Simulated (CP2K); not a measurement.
CP2K run on SiSe2 (Ibam, 6 atoms in the cell): self-consistent single point.

Method: CP2K with PBE, GPW, DZVP-MOLOPT-SR-GTH basis, GTH-PBE potentials (GTH_POTENTIALS).

The change in words: lattice scaled by 0.98. Reference geometry:
```
SiSe2
1.0
    6.55206     0.00000     0.00000
   -3.86863     5.28802     0.00000
    0.39771    -3.52669     5.50761
Si Se
2 4
Direct
  0.75000   0.75000   0.00000
  0.25000   0.25000   0.00000
  0.37364   0.68927   0.06291
  0.62636   0.31073   0.93709
  0.12636   0.18927   0.31563
  0.87364   0.81073   0.68437
```

Reference input (self-consistent single point, DFT PBE, GPW, DZVP-MOLOPT-SR-GTH basis, GTH-PBE potentials (GTH_POTENTIALS)): CUTOFF = 400 Ry; REL_CUTOFF = 50 Ry; KPOINTS/SCHEME = MONKHORST-PACK 3 3 3; XC_FUNCTIONAL = PBE; Si/BASIS_SET = DZVP-MOLOPT-SR-GTH; Si/POTENTIAL = GTH-PBE-q4; Se/BASIS_SET = DZVP-MOLOPT-SR-GTH; Se/POTENTIAL = GTH-PBE-q6; METHOD = GPW; EPS_DEFAULT = 1e-11; NGRIDS = 4; SCF_GUESS = ATOMIC. This run's input differs from it in these lines:

```diff
@@ -59,4 +59,4 @@
     &CELL
-      ABC 6.55205600 6.55205596 6.55205565
-      ALPHA_BETA_GAMMA 118.05086883 86.51996120 126.18862905
+      ABC 6.42101500 6.42101469 6.42101448
+      ALPHA_BETA_GAMMA 118.05086038 86.51996742 126.18863714
       PERIODIC XYZ
@@ -64,8 +64,8 @@
     &COORD
-      Si       2.01256800     3.96601275     0.00000000
-      Si       0.67085600     1.32200425     0.00000000
-      Se      -0.19340152     3.42300760     0.34648356
-      Se       3.27454052    -1.66167760     5.16112344
-      Se       0.22123260    -0.11226524     1.73836600
-      Se       2.85990640     1.87359524     3.76924100
+      Si       1.97231625     3.88669200     0.00000000
+      Si       0.65743875     1.29556400     0.00000000
+      Se      -0.18953393     3.35454701     0.33955389
+      Se       3.20904893    -1.62844401     5.05790111
+      Se       0.21680762    -0.11001998     1.70359872
+      Se       2.80270738     1.83612298     3.69385628
     &END COORD
```

Log, with long lists cut:

```
 SCF WAVEFUNCTION OPTIMIZATION

  Step     Update method      Time    Convergence         Total energy    Change
     1 NoMix/Diag. 0.30E+00      -     1.09541191       -45.9825825519 -4.60E+01
     2 Broy./Diag. 0.30E+00      -     0.03960198       -45.4047412078  5.78E-01
     3 Broy./Diag. 0.30E+00      -     0.08011725       -45.5087681594 -1.04E-01
     4 Broy./Diag. 0.30E+00      -     0.00842803       -45.6761538206 -1.67E-01
     5 Broy./Diag. 0.30E+00      -     0.00250120       -45.6668202304  9.33E-03
     6 Broy./Diag. 0.30E+00      -     0.00113575       -45.6765913444 -9.77E-03
   [... 4 lines left out ...]
    11 Broy./Diag. 0.30E+00      -     0.00002498       -45.6758826546  7.72E-04
    12 Broy./Diag. 0.30E+00      -     0.00001211       -45.6756741934  2.08E-04
    13 Broy./Diag. 0.30E+00      -     0.00000131       -45.6756598171  1.44E-05
    14 Broy./Diag. 0.30E+00      -     0.00000041       -45.6756671464 -7.33E-06
  *** SCF run converged in    14 steps ***

  Overlap energy of the core charge distribution:               0.00000001192291
  Self energy of the core charge distribution:               -100.16627900420059
  Core Hamiltonian energy:                                     22.47005934638389
  Hartree energy:                                              42.80986151474600
  Exchange-correlation energy:                                -10.78930901521853

  Total energy:                                               -45.67566714636633

                     Mulliken Population Analysis

 #  Atom  Element  Kind  Atomic population                           Net charge
       1     Si       1          4.009536                             -0.009536
       2     Si       1          4.009536                             -0.009536
   [... lines left out ...]

 STRESS| Analytical stress tensor [bar]
 STRESS|                        x                   y                   z
 STRESS|      x        4.07857907491E+04   6.85205983524E+03  -4.99884988565E+02
 STRESS|      y        6.85205983524E+03   5.08117540424E+04   2.53553805214E+02
 STRESS|      z       -4.99884988565E+02   2.53553805214E+02   3.77056116788E+04
 STRESS| 1/3 Trace                                             4.31010521567E+04
```

The run converged in 14 iterations. Against the reference run the free energy goes up by 28.9 meV/atom, the pressure goes from 0.81 to 4.31 GPa, the largest force goes from 0.111 to 1.000 eV/Å and the gap on the mesh goes from 2.130 to 2.232 eV.

The starting cell comes from a database of computed structures (which also holds hypothetical and non-ambient phases and stackings), without a prior relaxation at this level. Its lattice was rescaled by a random factor within 2.5 % of one. For this run, on top of that: lattice scaled by 0.98. Values carry the incompleteness of an atom-centred basis. With a pressure of about 4 GPa the cell is away from its equilibrium volume at this level.

Cost on one core of a shared machine: roughly 50 s.
